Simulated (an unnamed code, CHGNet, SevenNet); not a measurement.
## TaS2 (P6₃/mmc, No. 194, 6 atoms in the cell; start mp-1072086; hypothetical stacking with sulfur directly above sulfur across the gap between layers, not that of measured 2H-TaS2): properties by level of theory

```tsv
level (code)	lattice parameter a (Å)	lattice parameter c (Å)
CHGNet 0.3.0	3.338	18.127
SevenNet-0	3.348	17.605
SevenNet-l3i5	3.348	17.608
LDA (unnamed code)	3.271	___
PBE (unnamed code)	___	14.888
PBEsol (unnamed code)	3.296	13.694
```

**Question.** What belongs in the gaps?

**Answer.** 
- LDA (unnamed code), lattice parameter c (Å): 12.950
- PBE (unnamed code), lattice parameter a (Å): 3.341

Caveats: the layers lie so far apart that the potential hardly binds them, so its c is no meaningful equilibrium spacing (CHGNet 0.3.0, SevenNet-0, SevenNet-l3i5); no dispersion correction was used, so c is uncertain, above all under PBE (LDA, PBE, PBEsol); the relaxation could not lower the start's symmetry, so the cell can be a saddle point above a distorted one (CHGNet 0.3.0, SevenNet-0, SevenNet-l3i5, LDA, PBE, PBEsol). The unnamed code's density-functional and Hartree–Fock values are scalar-relativistic unless marked +SOC, with PAW data made under PBE.

The computed numbers hold no vibrational or temperature effects.

A start named mp-… is a Materials Project structure, which need not be a measured phase.
